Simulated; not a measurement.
Start of a relaxation of (CaO)11/(CdO)7 rock salt (110) superlattice on CdO:

```yaml
crystal:
  lattice:
    - [3.37113, 0.00000, 0.00000]
    - [0.00000, 4.76818, 0.00000]
    - [0.00000, 0.00000, 30.73584]
  atoms:
    - { symbol: Ca, position: [0.00000, 0.00000, 0.00000] }
    - { symbol: O, position: [0.00000, 0.50000, 0.00000] }
    - { symbol: Ca, position: [0.50000, 0.50000, 0.05601] }
    - { symbol: O, position: [0.50000, 0.00000, 0.05601] }
    - { symbol: Ca, position: [0.00000, 0.00000, 0.11202] }
    - { symbol: O, position: [0.00000, 0.50000, 0.11202] }
    - { symbol: Ca, position: [0.50000, 0.50000, 0.16803] }
    - { symbol: O, position: [0.50000, 0.00000, 0.16803] }
    - { symbol: Ca, position: [0.00000, 0.00000, 0.22404] }
    - { symbol: O, position: [0.00000, 0.50000, 0.22404] }
    - { symbol: Ca, position: [0.50000, 0.50000, 0.28005] }
    - { symbol: O, position: [0.50000, 0.00000, 0.28005] }
    - { symbol: Ca, position: [0.00000, 0.00000, 0.33606] }
    - { symbol: O, position: [0.00000, 0.50000, 0.33606] }
    - { symbol: Ca, position: [0.50000, 0.50000, 0.39207] }
    - { symbol: O, position: [0.50000, 0.00000, 0.39207] }
    - { symbol: Ca, position: [0.00000, 0.00000, 0.44809] }
    - { symbol: O, position: [0.00000, 0.50000, 0.44809] }
    - { symbol: Ca, position: [0.50000, 0.50000, 0.50410] }
    - { symbol: O, position: [0.50000, 0.00000, 0.50410] }
    - { symbol: Ca, position: [0.00000, 0.00000, 0.56011] }
    - { symbol: O, position: [0.00000, 0.50000, 0.56011] }
    - { symbol: Cd, position: [0.50000, 0.50000, 0.61553] }
    - { symbol: O, position: [0.50000, 0.00000, 0.61553] }
    - { symbol: Cd, position: [0.00000, 0.00000, 0.67037] }
    - { symbol: O, position: [0.00000, 0.50000, 0.67037] }
    - { symbol: Cd, position: [0.50000, 0.50000, 0.72521] }
    - { symbol: O, position: [0.50000, 0.00000, 0.72521] }
    - { symbol: Cd, position: [0.00000, 0.00000, 0.78005] }
    - { symbol: O, position: [0.00000, 0.50000, 0.78005] }
    - { symbol: Cd, position: [0.50000, 0.50000, 0.83489] }
    - { symbol: O, position: [0.50000, 0.00000, 0.83489] }
    - { symbol: Cd, position: [0.00000, 0.00000, 0.88973] }
    - { symbol: O, position: [0.00000, 0.50000, 0.88973] }
    - { symbol: Cd, position: [0.50000, 0.50000, 0.94457] }
    - { symbol: O, position: [0.50000, 0.00000, 0.94457] }
```

These are PBE (plane waves to 420 eV, PAW) values and carry that method's errors. Spin–orbit coupling is left out. Its k-point mesh 9×7×1, Fermi–Dirac width 0.01 eV.

Held fixed: cell quantities a, b, angles; free forces relaxed under 0.02 eV/Å.

Problem. What does it relax into, and how much energy is released?

Solution. The energy falls by 0.037 eV, and the end has space group Pmmm, which the start had and the run cannot lower.

```yaml
crystal:
  lattice:
    - [3.37113, 0.00000, 0.00000]
    - [0.00000, 4.76818, 0.00000]
    - [0.00000, 0.00000, 30.67112]
  atoms:
    - { symbol: Ca, position: [0.00000, 0.00000, 0.99888] }
    - { symbol: O, position: [0.00000, 0.50000, 0.00118] }
    - { symbol: Ca, position: [0.50000, 0.50000, 0.05586] }
    - { symbol: O, position: [0.50000, 0.00000, 0.05556] }
    - { symbol: Ca, position: [0.00000, 0.00000, 0.11164] }
    - { symbol: O, position: [0.00000, 0.50000, 0.11184] }
    - { symbol: Ca, position: [0.50000, 0.50000, 0.16790] }
    - { symbol: O, position: [0.50000, 0.00000, 0.16782] }
    - { symbol: Ca, position: [0.00000, 0.00000, 0.22394] }
    - { symbol: O, position: [0.00000, 0.50000, 0.22397] }
    - { symbol: Ca, position: [0.50000, 0.50000, 0.28005] }
    - { symbol: O, position: [0.50000, 0.00000, 0.28005] }
    - { symbol: Ca, position: [0.00000, 0.00000, 0.33617] }
    - { symbol: O, position: [0.00000, 0.50000, 0.33614] }
    - { symbol: Ca, position: [0.50000, 0.50000, 0.39221] }
    - { symbol: O, position: [0.50000, 0.00000, 0.39229] }
    - { symbol: Ca, position: [0.00000, 0.00000, 0.44847] }
    - { symbol: O, position: [0.00000, 0.50000, 0.44827] }
    - { symbol: Ca, position: [0.50000, 0.50000, 0.50425] }
    - { symbol: O, position: [0.50000, 0.00000, 0.50454] }
    - { symbol: Ca, position: [0.00000, 0.00000, 0.56122] }
    - { symbol: O, position: [0.00000, 0.50000, 0.55892] }
    - { symbol: Cd, position: [0.50000, 0.50000, 0.61506] }
    - { symbol: O, position: [0.50000, 0.00000, 0.61533] }
    - { symbol: Cd, position: [0.00000, 0.00000, 0.67028] }
    - { symbol: O, position: [0.00000, 0.50000, 0.66985] }
    - { symbol: Cd, position: [0.50000, 0.50000, 0.72507] }
    - { symbol: O, position: [0.50000, 0.00000, 0.72515] }
    - { symbol: Cd, position: [0.00000, 0.00000, 0.78005] }
    - { symbol: O, position: [0.00000, 0.50000, 0.78005] }
    - { symbol: Cd, position: [0.50000, 0.50000, 0.83504] }
    - { symbol: O, position: [0.50000, 0.00000, 0.83495] }
    - { symbol: Cd, position: [0.00000, 0.00000, 0.88983] }
    - { symbol: O, position: [0.00000, 0.50000, 0.89026] }
    - { symbol: Cd, position: [0.50000, 0.50000, 0.94504] }
    - { symbol: O, position: [0.50000, 0.00000, 0.94478] }
```
